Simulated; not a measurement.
Al on the Si site + 1 H in 3C silicon carbide. All values below come from PBE, PAW (plane waves to 420 eV).

Input:

Input:
```yaml
crystal:
  lattice:
    - [8.76, 0.0, 0.0]
    - [0.0, 0.0, -8.76]
    - [0.0, 8.76, 0.0]
  atoms:
    - { symbol: Al, position: [0.0001696463, -0.0055451519, 0.0040169177] }
    - { symbol: Si, position: [-0.0036964759, 0.2457887451, 0.2460611531] }
    - { symbol: Si, position: [0.2555718822, 0.0026311706, 0.2470093167] }
    - { symbol: Si, position: [0.2535646686, 0.2504150806, 0.0058338635] }
    - { symbol: C, position: [0.12141372, 0.1286703522, 0.3704634565] }
    - { symbol: C, position: [0.1211725527, 0.3716000376, 0.120449833] }
    - { symbol: C, position: [0.3786607894, 0.1259646371, 0.1192920045] }
    - { symbol: C, position: [0.3743139139, 0.3749458045, 0.3757628196] }
    - { symbol: Si, position: [-0.0009442978, 0.0003882486, 0.499885502] }
    - { symbol: Si, position: [-0.0053520527, 0.2524809115, 0.7465195219] }
    - { symbol: Si, position: [0.2475068646, -0.0018529953, 0.7561044083] }
    - { symbol: Si, position: [0.250467691, 0.2504723628, 0.5007833796] }
    - { symbol: C, position: [0.1209959044, 0.128890992, 0.871032568] }
    - { symbol: C, position: [0.1254836116, 0.3747155927, 0.6241393157] }
    - { symbol: C, position: [0.374443652, 0.1241487244, 0.625146123] }
    - { symbol: C, position: [0.3742087474, 0.3751856965, 0.8756284753] }
    - { symbol: Si, position: [0.0009169384, 0.5000819249, 0.000456133] }
    - { symbol: Si, position: [0.0067821467, 0.7497754591, 0.2490698468] }
    - { symbol: Si, position: [0.2491914051, 0.5006300816, 0.2500686777] }
    - { symbol: Si, position: [0.2479396824, 0.7447189741, -0.0038443431] }
    - { symbol: C, position: [0.1259612966, 0.624677638, 0.3751659419] }
    - { symbol: C, position: [0.1256614967, 0.8805212223, 0.1210010447] }
    - { symbol: C, position: [0.374642225, 0.6250663002, 0.1240391949] }
    - { symbol: C, position: [0.3756035168, 0.8757757251, 0.3747007291] }
    - { symbol: Si, position: [0.0004692903, 0.499399483, 0.4993110217] }
    - { symbol: Si, position: [0.0028915576, 0.7478608707, 0.7441710947] }
    - { symbol: Si, position: [0.2503737158, 0.5004775669, 0.750829344] }
    - { symbol: Si, position: [0.250546143, 0.7498178553, 0.5008509384] }
    - { symbol: C, position: [0.1253654649, 0.6262875743, 0.8817172691] }
    - { symbol: C, position: [0.1195774714, 0.8709170737, 0.6259159766] }
    - { symbol: C, position: [0.3760178372, 0.6251388275, 0.6250167164] }
    - { symbol: C, position: [0.3700677811, 0.8704599977, 0.873594755] }
    - { symbol: Si, position: [0.4991524337, 0.0005784659, 0.0000505339] }
    - { symbol: Si, position: [0.5008977236, 0.2497376023, 0.250425188] }
    - { symbol: Si, position: [0.7431532597, 0.0000792539, 0.2498297575] }
    - { symbol: Si, position: [0.7559311573, 0.2514019472, -0.0031255453] }
    - { symbol: C, position: [0.626009381, 0.1251596092, 0.3751059244] }
    - { symbol: C, position: [0.6244073135, 0.3743096542, 0.1254771694] }
    - { symbol: C, position: [0.8774690502, 0.1297803103, 0.1207614222] }
    - { symbol: C, position: [0.8745379372, 0.3741104696, 0.3747746585] }
    - { symbol: Si, position: [0.4990488198, -0.0000730558, 0.5003813978] }
    - { symbol: Si, position: [0.5002364955, 0.2508990417, 0.7504374231] }
    - { symbol: Si, position: [0.7532316138, -0.0004266658, 0.756023931] }
    - { symbol: Si, position: [0.7492715791, 0.2505260462, 0.4995017797] }
    - { symbol: C, position: [0.6217604039, 0.1303991809, 0.8723042664] }
    - { symbol: C, position: [0.6243041459, 0.3755502402, 0.6255182353] }
    - { symbol: C, position: [0.8764573778, 0.1190978018, 0.6218451271] }
    - { symbol: C, position: [0.8775909966, 0.37546072, 0.8686764258] }
    - { symbol: Si, position: [0.4999612044, 0.4999490871, -0.0010254013] }
    - { symbol: Si, position: [0.4989932808, 0.749804972, 0.249936552] }
    - { symbol: Si, position: [0.7490749262, 0.4995705697, 0.2501239892] }
    - { symbol: Si, position: [0.7550937408, 0.7491896733, 0.0045066942] }
    - { symbol: C, position: [0.6247567559, 0.6253448283, 0.3759367342] }
    - { symbol: C, position: [0.6238417417, 0.876927582, 0.11853038] }
    - { symbol: C, position: [0.8694102991, 0.6230358672, 0.128436647] }
    - { symbol: C, position: [0.8710077871, 0.8802057869, 0.3730314635] }
    - { symbol: Si, position: [0.4993681974, 0.5006186038, 0.4994768366] }
    - { symbol: Si, position: [0.4990270979, 0.7503295631, 0.7500198682] }
    - { symbol: Si, position: [0.7490720103, 0.4996161889, 0.7502169545] }
    - { symbol: Si, position: [0.7501100464, 0.7500026431, 0.4989785168] }
    - { symbol: C, position: [0.624360459, 0.6242034222, 0.8751095277] }
    - { symbol: C, position: [0.625271631, 0.8746181527, 0.6259143054] }
    - { symbol: C, position: [0.8744471568, 0.6242198809, 0.6246240694] }
    - { symbol: C, position: [0.8719348522, 0.8808675017, 0.8767579561] }
    - { symbol: H, position: [-0.0955451191, -0.103275535, 0.1007623577] }
  host:
    repeats: [2, 2, 2]
    atoms:
      - { symbol: Si, position: [0.0, 0.0, 0.0] }
      - { symbol: Si, position: [0.0, 0.5, 0.5] }
      - { symbol: Si, position: [0.5, 0.0, 0.5] }
      - { symbol: Si, position: [0.5, 0.5, 0.0] }
      - { symbol: C, position: [0.25, 0.25, 0.75] }
      - { symbol: C, position: [0.25, 0.75, 0.25] }
      - { symbol: C, position: [0.75, 0.25, 0.25] }
      - { symbol: C, position: [0.75, 0.75, 0.75] }
basis:
  ecutwfc: 420
  ecutrho_ratio: 4
  xc_grid: 2
kpoints:
  mp_grid: { grid: [2, 2, 2], shift: [0.5, 0.5, 0.5] }
hamiltonian:
  xc: pbe
  dispersion: none
  pseudopotentials: { kind: paw }
scf:
  n_extra_bands: 10
  occupations: { method: fermi_dirac, width: 0.01 }
relax:
  f_tol: 0.02
  max_steps: 90
checkpoint:
  write: qp0m0.run
  write_every: 1000
output:
  forces: true
```

Log, shortened and rounded:

```
Relaxation: its limit of steps is 90 (relax.max_steps)
WARN dft: RAYON_NUM_THREADS=4 ignored (pool sized by the plan → 4); use --threads N
Pseudopotentials: kind: paw
Pseudopotential: Al, paw, valence charge 3
Pseudopotential: Si, paw, valence charge 4
Pseudopotential: C, paw, valence charge 4
Pseudopotential: H, paw, valence charge 1
Functional definition: PBE
Crystal: 65 atoms, lattice volume = 672.221 Å³
Basis set: ecut = 420 eV, 13205 PW (Γ), exchange–correlation on 120×120×120 points (8 copies of the dense FFT grid, shifted against one another)
Bands: 138, of which v1, the nominal top of the filled ones, is band 128 counted from 1 (127 counted from 0)
Symmetry: 1 space group operations
Space group: P1 (ITA 1), of the structure as read, at distance tolerance 8.8e-5 Å
k-points: 4 of 8 (time reversal used)
Initial density: superposition of atomic densities (neutral atoms: chi_scale 0, normalization atom), corrected by the library's trained network
Initial wavefunctions: pseudopotential atomic-orbital guess
Eigensolver: davidson
Functional: x = pbe(κ = 0.804, μ = 0.219515), c = pbe(β = 0.066725)
SCF iter   1: F=—  HF=-28300.399975 eV  |F-HF|=—  |Δ(HF+E_count)|=         —  Δρ=6.44e-3  dr2=5.11e-1  ethr=1.77e-3  ⟨swp⟩=7.0  Hψ=2886  notcnv=0
all-band conjugate gradients solve this SCF's bands
preconditioner: auto → Resta (q_TF=auto, 2.323 Å⁻¹)
SCF iter   2: F=—  HF=-28300.299997 eV  |F-HF|=—  |Δ(HF+E_count)|=   1.00e-1  Δρ=3.02e-3  dr2=9.47e-2  ethr=2.00e-4  ⟨swp⟩=3.0  Hψ=747  notcnv=0  defer=24
SCF iter   3: F=—  HF=-28300.277481 eV  |F-HF|=—  |Δ(HF+E_count)|=   2.25e-2  Δρ=7.45e-4  dr2=5.28e-3  ethr=3.70e-5  ⟨swp⟩=3.0  Hψ=945  notcnv=0  defer=24
SCF iter   4: F=—  HF=-28300.276010 eV  |F-HF|=—  |Δ(HF+E_count)|=   1.47e-3  Δρ=3.08e-4  dr2=8.43e-4  ethr=2.06e-6  ⟨swp⟩=2.0  Hψ=990  notcnv=0  defer=24
SCF iter   5: F=—  HF=-28300.275886 eV  |F-HF|=—  |Δ(HF+E_count)|=   1.24e-4  Δρ=9.53e-5  dr2=8.48e-5  ethr=3.29e-7  ⟨swp⟩=2.0  Hψ=984  notcnv=0  defer=24
SCF iter   6: F=—  HF=-28300.275882 eV  |F-HF|=—  |Δ(HF+E_count)|=   3.86e-6  Δρ=3.65e-5  dr2=1.13e-5  ethr=3.91e-9  ⟨swp⟩=5.0  Hψ=2107  notcnv=0
SCF iter   7: F=-28300.275882 eV  HF=-28300.275882 eV  |F-HF|=2.52e-7  |Δ(HF+E_count)|=   1.56e-7  Δρ=9.34e-6  dr2=8.49e-7  ethr=3.91e-9  ⟨swp⟩=4.0  Hψ=1955  notcnv=0
SCF 1 converged in 7 iterations: F = -28300.275882 eV  dr2 = 8.49e-7
relax step   1: F+E_penalty+E_count = -28300.27588222 eV  Δ(F+E_penalty+E_count) = +0.000e0 eV  max|allowed force component| = 4.726e0 eV/Å  Δτ_max = 0.0000 Å  (7 SCF iters, dr2 threshold 1.00e-5 eV, accepted)
relax step   2: F+E_penalty+E_count = -28302.08617836 eV  Δ(F+E_penalty+E_count) = -1.810e0 eV  max|allowed force component| = 2.570e0 eV/Å  Δτ_max = 0.1220 Å  (5 SCF iters, dr2 threshold 1.00e-4 eV, accepted)
relax step   3: F+E_penalty+E_count = -28302.74684333 eV  Δ(F+E_penalty+E_count) = -6.607e-1 eV  max|allowed force component| = 3.324e-1 eV/Å  Δτ_max = 0.1490 Å  (5 SCF iters, dr2 threshold 1.00e-4 eV, accepted)
relax step   4: F+E_penalty+E_count = -28302.86453370 eV  Δ(F+E_penalty+E_count) = -1.177e-1 eV  max|allowed force component| = 6.733e-1 eV/Å  Δτ_max = 0.1310 Å  (5 SCF iters, dr2 threshold 6.90e-6 eV, accepted)
relax step   5: F+E_penalty+E_count = -28303.19043462 eV  Δ(F+E_penalty+E_count) = -3.259e-1 eV  max|allowed force component| = 9.499e-1 eV/Å  Δτ_max = 0.1949 Å  (5 SCF iters, dr2 threshold 2.83e-5 eV, accepted)
relax step   6: F+E_penalty+E_count = -28303.51452853 eV  Δ(F+E_penalty+E_count) = -3.241e-1 eV  max|allowed force component| = 9.994e-1 eV/Å  Δτ_max = 0.1950 Å  (4 SCF iters, dr2 threshold 1.00e-4 eV, accepted)
relax step   7: F+E_penalty+E_count = -28303.83303532 eV  Δ(F+E_penalty+E_count) = -3.185e-1 eV  max|allowed force component| = 9.843e-1 eV/Å  Δτ_max = 0.1903 Å  (4 SCF iters, dr2 threshold 1.00e-4 eV, accepted)
relax step   8: F+E_penalty+E_count = -28304.09842348 eV  Δ(F+E_penalty+E_count) = -2.654e-1 eV  max|allowed force component| = 1.287e0 eV/Å  Δτ_max = 0.2000 Å  (5 SCF iters, dr2 threshold 1.00e-4 eV, accepted)
relax step   9: F+E_penalty+E_count = -28304.42529716 eV  Δ(F+E_penalty+E_count) = -3.269e-1 eV  max|allowed force component| = 1.267e0 eV/Å  Δτ_max = 0.1950 Å  (5 SCF iters, dr2 threshold 1.00e-4 eV, accepted)
relax step  10: F+E_penalty+E_count = -28304.61834022 eV  Δ(F+E_penalty+E_count) = -1.930e-1 eV  max|allowed force component| = 2.306e0 eV/Å  Δτ_max = 0.1960 Å  (5 SCF iters, dr2 threshold 1.00e-4 eV, accepted)
relax step  11: F+E_penalty+E_count = -28304.69903463 eV  Δ(F+E_penalty+E_count) = -8.069e-2 eV  max|allowed force component| = 8.166e-1 eV/Å  Δτ_max = 0.2000 Å  (5 SCF iters, dr2 threshold 1.00e-4 eV, accepted)
relax step  12: F+E_penalty+E_count = -28304.79670632 eV  Δ(F+E_penalty+E_count) = -9.767e-2 eV  max|allowed force component| = 1.789e-1 eV/Å  Δτ_max = 0.1086 Å  (4 SCF iters, dr2 threshold 8.36e-5 eV, accepted)
relax step  13: F+E_penalty+E_count = -28304.79307446 eV  Δ(F+E_penalty+E_count) = +3.632e-3 eV  max|allowed force component| = 2.842e-1 eV/Å  Δτ_max = 0.0513 Å  (5 SCF iters, dr2 threshold 2.00e-6 eV, rejected (line search))
relax step  14: F+E_penalty+E_count = -28304.80538906 eV  Δ(F+E_penalty+E_count) = -8.683e-3 eV  max|allowed force component| = 5.568e-2 eV/Å  Δτ_max = 0.0252 Å  (6 SCF iters, accepted)
relax step  15: F+E_penalty+E_count = -28304.80597549 eV  Δ(F+E_penalty+E_count) = -5.864e-4 eV  max|allowed force component| = 2.609e-2 eV/Å  Δτ_max = 0.0254 Å  (5 SCF iters, accepted)
relax step  16: F+E_penalty+E_count = -28304.80608649 eV  Δ(F+E_penalty+E_count) = -1.110e-4 eV  max|allowed force component| = 1.337e-3 eV/Å  Δτ_max = 0.0059 Å  (4 SCF iters, accepted)
SCF converged after 4 iterations
Stability not checked: this state was not tested for a lower state beside it, because too few of the mixer's solves of this state at the end of the SCF gave a …
Free energy (F): -28304.806086 eV
Harris-Foulkes:  -28304.806086 eV  (|F-HF|=3.39e-9)
Internal energy: -28304.806086 eV  (E = F + TS)
E sigma→0 (E₀):  -28304.806086 eV
Fermi energy:    10.301326 eV
--- Per-component energies (eV) ---
  E_band       = 876.518615
  E_kinetic    = 4325.171871
  E_local      = -3403.629177  (includes V_loc(G=0)·N_el)
  E_nonlocal   = 1642.963768
  E_hartree    = 1047.370559
  E_xc         = -3364.622863
  E_vxc        = -3487.026295  (∫ρ·V_xc dr)
  E_paw        = -19541.129374  (= ΣΔE_a)
  E_vpaw       = -295.701887  (= ΣTr[D̂ρ^β])
  E_aug_tail   = -0.000942  (compensation charges beyond the density's cutoff)
  E_ewald      = -9010.929928
  E_smearing   = -0.000000  (= −TS)
  E_closure    = 0.000000  (closes the sum)
  Σ components = -28304.806086   (vs F -28304.806086, Δ=0.00e0)
  [band-id]    e_kinetic+e_local+e_nonlocal+2·e_hartree+e_vxc+e_vpaw+e_augmentation_tail = 876.518456   (vs E_band 876.518615, Δ=-1.59e-4)
--- Forces (eV/Å), atoms counted from 1 ---
  atom   1  Al     0.00082710     0.00092542    -0.00022602
  atom   2  Si     0.00026946    -0.00004033     0.00022248
  atom   3  Si    -0.00091780    -0.00087297     0.00078563
  atom   4  Si    -0.00022931     0.00019811     0.00005339
  atom   5  C     -0.00021030    -0.00038804    -0.00019362
  atom   6  C      0.00039180     0.00021705     0.00057016
  atom   7  C     -0.00023453    -0.00032388    -0.00009566
  atom   8  C      0.00012900    -0.00009156     0.00008466
  atom   9  Si    -0.00003717     0.00009365     0.00000653
  atom  10  Si    -0.00018439     0.00043175    -0.00051169
  atom  11  Si    -0.00003886     0.00012729    -0.00011873
  atom  12  Si     0.00015093     0.00010917    -0.00027346
  atom  13  C     -0.00011222     0.00032861    -0.00024043
  atom  14  C     -0.00015762    -0.00020483    -0.00015562
  atom  15  C      0.00001525     0.00045532    -0.00030526
  atom  16  C      0.00018338     0.00002085    -0.00001766
  atom  17  Si    -0.00010921    -0.00017337     0.00036329
  atom  18  Si     0.00102140     0.00005018    -0.00053525
  atom  19  Si    -0.00001759     0.00016192     0.00002920
  atom  20  Si     0.00021572     0.00103649    -0.00040572
  atom  21  C      0.00001583     0.00014185     0.00004851
  atom  22  C      0.00097618     0.00088074    -0.00015517
  atom  23  C      0.00002373     0.00006812     0.00042038
  atom  24  C      0.00031039     0.00050077    -0.00081972
  atom  25  Si    -0.00003132    -0.00009549    -0.00033594
  atom  26  Si    -0.00003777    -0.00060835    -0.00000375
  atom  27  Si    -0.00002348    -0.00040161     0.00001254
  atom  28  Si     0.00005593    -0.00029061    -0.00043702
  atom  29  C      0.00055726    -0.00013170     0.00123096
  atom  30  C      0.00026680    -0.00011079     0.00022039
  atom  31  C     -0.00001422     0.00025165     0.00025153
  atom  32  C      0.00005381    -0.00013443     0.00006410
  atom  33  Si     0.00012485    -0.00020204     0.00009982
  atom  34  Si    -0.00009199     0.00041375    -0.00039840
  atom  35  Si     0.00007296     0.00006155     0.00006932
  atom  36  Si     0.00031257    -0.00029130    -0.00037619
  atom  37  C      0.00042488    -0.00013125    -0.00031924
  atom  38  C     -0.00008211    -0.00004221     0.00022152
  atom  39  C      0.00034628    -0.00005862    -0.00021918
  atom  40  C     -0.00007404     0.00009021    -0.00010665
  atom  41  Si     0.00011438     0.00031443     0.00133571
  atom  42  Si    -0.00031388    -0.00006370     0.00031399
  atom  43  Si    -0.00008876    -0.00023212    -0.00036179
  atom  44  Si    -0.00028169    -0.00010326     0.00020919
  atom  45  C     -0.00034396    -0.00010699    -0.00022907
  atom  46  C      0.00028357     0.00007134     0.00019130
  atom  47  C     -0.00008347    -0.00014703    -0.00020946
  atom  48  C      0.00009325    -0.00007626     0.00002846
  atom  49  Si    -0.00005468     0.00013844    -0.00032633
  atom  50  Si    -0.00032194    -0.00004365    -0.00025864
  atom  51  Si    -0.00030248     0.00005300     0.00001966
  atom  52  Si    -0.00093027    -0.00005078    -0.00007912
  atom  53  C      0.00036897    -0.00014458     0.00018414
  atom  54  C     -0.00009914     0.00035876     0.00011134
  atom  55  C     -0.00001820     0.00050217     0.00127231
  atom  56  C     -0.00016139    -0.00001854     0.00005696
  atom  57  Si    -0.00022160    -0.00024883    -0.00024602
  atom  58  Si    -0.00022112     0.00022312    -0.00005289
  atom  59  Si    -0.00022296    -0.00032659    -0.00003620
  atom  60  Si     0.00027454    -0.00015632     0.00005878
  atom  61  C      0.00025913    -0.00001037    -0.00025431
  atom  62  C     -0.00030334    -0.00009605    -0.00045625
  atom  63  C     -0.00007866     0.00018734     0.00037221
  atom  64  C     -0.00116068    -0.00128293    -0.00036135
  atom  65  H     -0.00031435    -0.00074872     0.00014713
  max |Σ_I F_I| component: 6.62e-5 eV/Å
--- Band table ---
  band table: none
--- Relaxed structure (16 steps of the walk, 15 accepted, 0 SCFs on fresh bases) ---
  F+E_penalty+E_count = -28304.80608649 eV   max|allowed force component| = 1.337e-3 eV/Å
  atoms:
    - { symbol: Al, position: [-0.015550, 0.025694, -0.012699] }
    - { symbol: Si, position: [-0.004412, 0.253114, 0.251865] }
    - { symbol: Si, position: [0.245828, 0.003058, 0.248692] }
    - { symbol: Si, position: [0.249008, 0.253112, -0.001553] }
    - { symbol: C, position: [0.121357, 0.125774, 0.374502] }
    - { symbol: C, position: [0.122931, 0.375870, 0.125790] }
    - { symbol: C, position: [0.371640, 0.125772, 0.124218] }
    - { symbol: C, position: [0.373059, 0.374874, 0.375917] }
    - { symbol: Si, position: [-0.002445, 0.000628, 0.500979] }
    - { symbol: Si, position: [-0.000549, 0.252854, 0.748328] }
    - { symbol: Si, position: [0.248475, 0.001650, 0.749987] }
    - { symbol: Si, position: [0.247839, 0.250125, 0.500273] }
    - { symbol: C, position: [0.131265, 0.134592, 0.867577] }
    - { symbol: C, position: [0.123192, 0.376583, 0.624019] }
    - { symbol: C, position: [0.373495, 0.125076, 0.624314] }
    - { symbol: C, position: [0.374576, 0.377455, 0.874990] }
    - { symbol: Si, position: [-0.002008, 0.500364, 0.000852] }
    - { symbol: Si, position: [-0.003037, 0.743065, 0.258877] }
    - { symbol: Si, position: [0.248418, 0.499216, 0.251273] }
    - { symbol: Si, position: [0.256006, 0.743073, -0.000180] }
    - { symbol: C, position: [0.123871, 0.622281, 0.379169] }
    - { symbol: C, position: [0.128634, 0.859455, 0.131498] }
    - { symbol: C, position: [0.376307, 0.622289, 0.126725] }
    - { symbol: C, position: [0.369905, 0.875652, 0.372763] }
    - { symbol: Si, position: [-0.002743, 0.499997, 0.502211] }
    - { symbol: Si, position: [-0.003176, 0.751160, 0.750133] }
    - { symbol: Si, position: [0.248273, 0.500607, 0.749719] }
    - { symbol: Si, position: [0.247630, 0.750659, 0.501164] }
    - { symbol: C, position: [0.123407, 0.625552, 0.875604] }
    - { symbol: C, position: [0.122949, 0.875949, 0.625741] }
    - { symbol: C, position: [0.373149, 0.625992, 0.625294] }
    - { symbol: C, position: [0.373209, 0.875103, 0.875833] }
    - { symbol: Si, position: [0.498119, 0.000629, 0.000415] }
    - { symbol: Si, position: [0.497415, 0.250124, 0.250696] }
    - { symbol: Si, position: [0.747132, 0.001651, 0.251330] }
    - { symbol: Si, position: [0.745470, 0.252856, 0.002310] }
    - { symbol: C, position: [0.621458, 0.125076, 0.376351] }
    - { symbol: C, position: [0.621158, 0.376586, 0.126049] }
    - { symbol: C, position: [0.864722, 0.134592, 0.134119] }
    - { symbol: C, position: [0.872131, 0.377455, 0.377435] }
    - { symbol: Si, position: [0.496136, 0.000657, 0.498992] }
    - { symbol: Si, position: [0.497804, 0.250665, 0.750013] }
    - { symbol: Si, position: [0.746108, -0.000366, 0.748969] }
    - { symbol: Si, position: [0.747155, 0.250664, 0.500661] }
    - { symbol: C, position: [0.622628, 0.125923, 0.875533] }
    - { symbol: C, position: [0.622771, 0.375796, 0.625630] }
    - { symbol: C, position: [0.872673, 0.125922, 0.625487] }
    - { symbol: C, position: [0.872864, 0.375606, 0.875723] }
    - { symbol: Si, position: [0.499349, 0.500000, 0.000114] }
    - { symbol: Si, position: [0.498305, 0.750661, 0.250487] }
    - { symbol: Si, position: [0.746858, 0.500607, 0.251133] }
    - { symbol: Si, position: [0.747276, 0.751158, -0.000317] }
    - { symbol: C, position: [0.622433, 0.625992, 0.376009] }
    - { symbol: C, position: [0.622883, 0.875948, 0.125806] }
    - { symbol: C, position: [0.872746, 0.625552, 0.126270] }
    - { symbol: C, position: [0.872975, 0.875102, 0.376069] }
    - { symbol: Si, position: [0.497847, 0.500475, 0.500707] }
    - { symbol: Si, position: [0.498349, 0.750371, 0.750146] }
    - { symbol: Si, position: [0.747853, 0.500704, 0.750710] }
    - { symbol: Si, position: [0.747286, 0.750372, 0.501207] }
    - { symbol: C, position: [0.622745, 0.625246, 0.875808] }
    - { symbol: C, position: [0.620674, 0.875725, 0.623532] }
    - { symbol: C, position: [0.872950, 0.625250, 0.625603] }
    - { symbol: C, position: [0.867763, 0.871726, 0.870622] }
    - { symbol: H, position: [0.039094, -0.153043, 0.042024] }
```
